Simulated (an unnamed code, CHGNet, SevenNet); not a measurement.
**Tetragonal perovskite PbTiO3: volume per atom by level of theory**

No measured value is used here.

| level (code) | value (Å³/atom) |
|---|---|
| CHGNet 0.3.0 | 14.49 |
| CHGNet-r²SCAN | 12.86 |
| SevenNet-0 | 14.26 |
| LDA (unnamed code) | [?] |
| PBE+SOC (unnamed code) | [?] |
| PBEsol (unnamed code) | 12.71 |
| PBEsol+SOC (unnamed code) | 12.82 |
| r²SCAN (unnamed code) | 13.24 |
| r²SCAN+SOC (unnamed code) | [?] |

Problem. Some entries are withheld; supply them.

Solution. 
- LDA (unnamed code), value (Å³/atom): 12.05
- PBE+SOC (unnamed code), value (Å³/atom): 14.14
- r²SCAN+SOC (unnamed code), value (Å³/atom): 13.29

Density-functional levels without +SOC have no spin–orbit coupling. PBE+SOC stretches the cell strongly along the polar axis (a = 3.84 Å, c = 4.80 Å), PBE's known exaggeration of the tetragonal distortion in PbTiO3, and so gives too large a volume. CHGNet 0.3.0 (c = 5.01 Å) and SevenNet-0 (c = 4.84 Å), trained on PBE and PBE+U data, show the same stretching. Cutoffs differ between the levels. The unnamed code's density-functional and Hartree–Fock values are scalar-relativistic unless marked +SOC, with PAW data made under PBE.

Machine-learned potentials (CHGNet 0.3.0, CHGNet-r²SCAN, SevenNet-0) are trained on DFT data: a solid inside that data is no test of them.
